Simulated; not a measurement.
Starting structure for Sn on the 1x1 (0001) surface of hcp Re, one in a 2x2 cell, started at the site 'hollow Re-Re-Re'.

```
CELL_PARAMETERS angstrom
      5.55144     0.00000     0.00000
     -2.77572     4.80769     0.00000
      0.00000     0.00000    26.00000
ATOMIC_POSITIONS crystal
  Re 0.33333 0.16667 0.37414
  Re 0.33333 0.66667 0.37414
  Re 0.83333 0.16667 0.37414
  Re 0.83333 0.66667 0.37414
  Re 0.16667 0.33333 0.45492
  Re 0.16667 0.83333 0.45492
  Re 0.66667 0.33333 0.45492
  Re 0.66667 0.83333 0.45492
  Re 0.33333 0.16667 0.54508
  Re 0.33333 0.66667 0.54508
  Re 0.83333 0.16667 0.54508
  Re 0.83333 0.66667 0.54508
  Re 0.16667 0.33333 0.62586
  Re 0.16667 0.83333 0.62586
  Re 0.66667 0.33333 0.62586
  Re 0.66667 0.83333 0.62586
  Sn 0.00000 0.50000 0.72278
```

Computed with PBE (plane waves to 420 eV, PAW).

Model: 17-atom slab, 6.5 Å thick at the start under the adsorbate (thin: gaps and levels are the slab's own), 6x6x1 mesh, Fermi-Dirac 0.1 eV, dipole correction, 8 atoms held, the rest relaxed; symmetry of the start imposed; no spin, no spin-orbit, no U, no dispersion correction. Held atoms (counted from 1): 1, 2, 3, 4, 5, 6, 7, 8.

Problem. Which atoms move most when this structure relaxes, how far, and what energy is gained?

Solution. the energy falls by 0.24 eV. At the end it is bonded to 3 Re. In PBE it is, or lies within 0.03 eV of, the lowest of the starts that converged. Moves over a fifth of the largest (Å, atoms counted from 1):

```
atom     Δx     Δy     Δz
----  -----  -----  -----
Sn17   0.00   0.00  -0.20
Re13   0.04  -0.02   0.04
Re14   0.00   0.04   0.04
Re15  -0.04  -0.02   0.04
Re16   0.00   0.00  -0.05
```

Path of the relaxation:

```
step  E − E_final (eV)  largest force component (eV/Å)
----  ----------------  ------------------------------
1                0.243                           1.291
2                0.040                           0.615
3                0.002                           0.045
4                0.000                           0.026
```
